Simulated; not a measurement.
Input:

Host crystal: 3C silicon carbide, with a band gap (PBE, scalar-relativistic without spin-orbit coupling).

End structure of Si on the 1x1 (110) surface of 3C silicon carbide (cut with top plane C + Si), one in a 2x2 cell, started at the site 'bridge C-Si (span 3.9 Å)':

```yaml
crystal:
  lattice:
    - [6.19426, 0.00000, 0.00000]
    - [0.00000, 8.76000, 0.00000]
    - [0.00000, 0.00000, 27.00000]
  atoms:
    - { symbol: C, position: [0.00000, 0.36841, 0.35704] }
    - { symbol: C, position: [0.00000, 0.86841, 0.35704] }
    - { symbol: C, position: [0.50000, 0.36841, 0.35704] }
    - { symbol: C, position: [0.50000, 0.86841, 0.35704] }
    - { symbol: Si, position: [0.25000, 0.27125, 0.36602] }
    - { symbol: Si, position: [0.25000, 0.77125, 0.36602] }
    - { symbol: Si, position: [0.75000, 0.27125, 0.36602] }
    - { symbol: Si, position: [0.75000, 0.77125, 0.36602] }
    - { symbol: C, position: [0.25000, 0.11854, 0.41341] }
    - { symbol: C, position: [0.25000, 0.61854, 0.41341] }
    - { symbol: C, position: [0.75000, 0.11854, 0.41341] }
    - { symbol: C, position: [0.75000, 0.61854, 0.41341] }
    - { symbol: Si, position: [0.00000, 0.99658, 0.41191] }
    - { symbol: Si, position: [0.00000, 0.49658, 0.41191] }
    - { symbol: Si, position: [0.50000, 0.99658, 0.41191] }
    - { symbol: Si, position: [0.50000, 0.49658, 0.41191] }
    - { symbol: C, position: [0.00000, 0.37268, 0.47117] }
    - { symbol: C, position: [0.00000, 0.87268, 0.47117] }
    - { symbol: C, position: [0.50000, 0.37268, 0.47117] }
    - { symbol: C, position: [0.50000, 0.87268, 0.47117] }
    - { symbol: Si, position: [0.25000, 0.24764, 0.47189] }
    - { symbol: Si, position: [0.25000, 0.74764, 0.47189] }
    - { symbol: Si, position: [0.75000, 0.24764, 0.47189] }
    - { symbol: Si, position: [0.75000, 0.74764, 0.47189] }
    - { symbol: C, position: [0.25057, 0.11958, 0.52878] }
    - { symbol: C, position: [0.25188, 0.62415, 0.52930] }
    - { symbol: C, position: [0.74964, 0.11963, 0.52872] }
    - { symbol: C, position: [0.74840, 0.62426, 0.52930] }
    - { symbol: Si, position: [0.00007, 0.99587, 0.52732] }
    - { symbol: Si, position: [0.00007, 0.49934, 0.52810] }
    - { symbol: Si, position: [0.50012, 0.99528, 0.52867] }
    - { symbol: Si, position: [0.50013, 0.49828, 0.52832] }
    - { symbol: C, position: [0.00005, 0.36950, 0.58387] }
    - { symbol: C, position: [0.99989, 0.86422, 0.58494] }
    - { symbol: C, position: [0.50020, 0.36726, 0.58756] }
    - { symbol: C, position: [0.50000, 0.87739, 0.58984] }
    - { symbol: Si, position: [0.24722, 0.24850, 0.58511] }
    - { symbol: Si, position: [0.25174, 0.74309, 0.58975] }
    - { symbol: Si, position: [0.75299, 0.24836, 0.58504] }
    - { symbol: Si, position: [0.74846, 0.74302, 0.58972] }
    - { symbol: C, position: [0.23139, 0.12738, 0.64670] }
    - { symbol: C, position: [0.24553, 0.61370, 0.64336] }
    - { symbol: C, position: [0.76825, 0.12721, 0.64662] }
    - { symbol: C, position: [0.75469, 0.61339, 0.64329] }
    - { symbol: Si, position: [0.00003, 0.00689, 0.63244] }
    - { symbol: Si, position: [0.00023, 0.49505, 0.64254] }
    - { symbol: Si, position: [0.49983, 0.03261, 0.63857] }
    - { symbol: Si, position: [0.49999, 0.52354, 0.63548] }
    - { symbol: Si, position: [0.99920, 0.24559, 0.69091] }
```

Model: 49-atom slab, 7.7 Å thick at the start under the adsorbate (thin: gaps and levels are the slab's own), 3x3x1 mesh, Fermi-Dirac 0.01 eV, dipole correction, 24 atoms held, the rest relaxed; no symmetry held; spin-polarised, ending with about 0.4 μB a cell, a value that depends on the mesh; orders that need a larger cell were not tried, no spin-orbit, no U, no dispersion correction. The slab shows no gap over 0.04 eV on its mesh. At the end it is bonded to 2 C + Si. In PBE it is, or lies within 0.03 eV of, the lowest of the starts that converged.

A negative adsorption energy means that the adsorbate is more stable on the surface than in its reference.

Task: Estimate the change of the step from the bottom to the top vacuum level, against the clean slab that PBE run with an electronic-structure code returns for this input.

Result: -0.34 eV

Task: Predict the work function of the top face from PBE.

Result: 4.80 eV

Task: Predict the adsorption energy against bulk silicon (per atom, not a free atom) from PBE.

Result: 26 kJ/mol
